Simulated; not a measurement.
```yaml
crystal:
  lattice:
    - [3.21814, 0.00000, 0.00000]
    - [-1.60907, 2.78699, 0.00000]
    - [0.00000, 0.00000, 30.58323]
  atoms:
    - { symbol: Al, position: [0.33333, 0.66667, 0.99810] }
    - { symbol: N, position: [0.33333, 0.66667, 0.06061] }
    - { symbol: Al, position: [0.66667, 0.33333, 0.07911] }
    - { symbol: N, position: [0.66667, 0.33333, 0.14157] }
    - { symbol: Al, position: [0.33333, 0.66667, 0.16006] }
    - { symbol: N, position: [0.33333, 0.66667, 0.22251] }
    - { symbol: Al, position: [0.66667, 0.33333, 0.24101] }
    - { symbol: N, position: [0.66667, 0.33333, 0.30346] }
    - { symbol: Al, position: [0.33333, 0.66667, 0.32196] }
    - { symbol: N, position: [0.33333, 0.66667, 0.38442] }
    - { symbol: Al, position: [0.66667, 0.33333, 0.40287] }
    - { symbol: N, position: [0.66667, 0.33333, 0.46545] }
    - { symbol: Ga, position: [0.33333, 0.66667, 0.48648] }
    - { symbol: N, position: [0.33333, 0.66667, 0.55141] }
    - { symbol: Ga, position: [0.66667, 0.33333, 0.57209] }
    - { symbol: N, position: [0.66667, 0.33333, 0.63705] }
    - { symbol: Ga, position: [0.33333, 0.66667, 0.65774] }
    - { symbol: N, position: [0.33333, 0.66667, 0.72270] }
    - { symbol: Ga, position: [0.66667, 0.33333, 0.74339] }
    - { symbol: N, position: [0.66667, 0.33333, 0.80836] }
    - { symbol: Ga, position: [0.33333, 0.66667, 0.82903] }
    - { symbol: N, position: [0.33333, 0.66667, 0.89400] }
    - { symbol: Ga, position: [0.66667, 0.33333, 0.91478] }
    - { symbol: N, position: [0.66667, 0.33333, 0.97990] }
```

Values marked by level come from PBE (plane waves to 420 eV, PAW); r2SCAN (plane waves to 500 eV, PAW); HSE06 (plane waves to 420 eV, PAW); HSE06 with spin-orbit coupling (plane waves to 420 eV, PAW). Geometries and values that name no level are of the first. Values not marked SOC have no spin–orbit coupling; PBE gaps are too small against experiment. Its k-point mesh 9×9×1, Fermi–Dirac width 0.01 eV. HSE06 ran on meshes of its own (6×6×1, 9×9×4); its edges and gaps are taken over the mesh and over extra points off it, mostly where PBE has its edges.

Problem. This cell holds two materials in layers. Name them, and give its gap and band alignment.

Solution. A (0001) superlattice of 6 layers of AlN and 6 of GaN (both in the wurtzite type), in-plane lattice that of GaN; the cell holds Al6N12Ga6. Offsets are the edge of GaN less that of AlN.
- strain of bulk AlN held on this lattice, in plane and along the normal = +2.81 %, then -1.69 %
- PBE gap of the superlattice over the mesh and listed points off it = 1.93 eV
- slope of the mean potential energy in AlN = +5.6 MV/cm × e
- slope of the mean potential energy in GaN = -4.7 MV/cm × e
- HSE06 gap of the superlattice over the mesh and listed points off it = 3.12 eV
- r2SCAN gap of the superlattice over the mesh and listed points off it = 2.33 eV
- HSE06+SOC gap of the superlattice over the mesh and listed points off it = 3.11 eV
- valence offset, GaN less AlN (PBE) = +0.21 eV
- conduction offset, GaN less AlN (PBE) = -1.56 eV
- alignment (PBE) = type I (straddling)
- valence offset, GaN less AlN (HSE06 edges on the PBE line-up) = +0.30 eV
- conduction offset, GaN less AlN (HSE06 edges on the PBE line-up) = -1.56 eV
- alignment (HSE06 edges on the PBE line-up) = type I (straddling)
